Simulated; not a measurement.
## MoTe2: response to strain

Take MoTe2 (space group P6_3/mmc, No. 194; a = 3.434 Å, c = 13.329 Å; layered, stacked along the Cartesian z axis) as the base. Axes: x lies along a and z along c of the hexagonal cell.

Strains are applied to the cell and any free atomic positions relax; under biaxial strain the out-of-plane vector relaxes too.

Method: PBEsol-D3(BJ) (plane waves to 420 eV, PAW, no spin-orbit coupling).

Notes on the quantities. pressure: mean of the normal stresses, compression positive.

```csv
variant,pressure,out-of-plane strain,band gap
base,0.00 GPa,–,0.33 eV
"biaxial strain −3.00 %, plane normal [001], relaxed out of plane",(withheld),(withheld),(withheld)
"biaxial strain −2.40 %, plane normal [001], relaxed out of plane",3.14 GPa,+1.21 %,0.26 eV
"biaxial strain −1.80 %, plane normal [001], relaxed out of plane",2.29 GPa,+0.90 %,0.35 eV
"biaxial strain −1.20 %, plane normal [001], relaxed out of plane",1.49 GPa,+0.60 %,0.36 eV
"biaxial strain −0.60 %, plane normal [001], relaxed out of plane",0.73 GPa,+0.30 %,0.34 eV
```

Question: Complete the table.

Answer: 
- biaxial strain −3.00 %, plane normal [001], relaxed out of plane, pressure: 4.02 GPa
- biaxial strain −3.00 %, plane normal [001], relaxed out of plane, out-of-plane strain: +1.51 %
- biaxial strain −3.00 %, plane normal [001], relaxed out of plane, band gap: 0.17 eV

With Te present, leaving out spin-orbit coupling can change the band edges. Whether these cells are dynamically stable was not tested. The zero or small gap of MoTe2 under biaxial strain −3.00 %, plane normal [001], relaxed out of plane and MoTe2 under biaxial strain −2.40 %, plane normal [001], relaxed out of plane can change with the level of theory.

The program is a first-principles code.
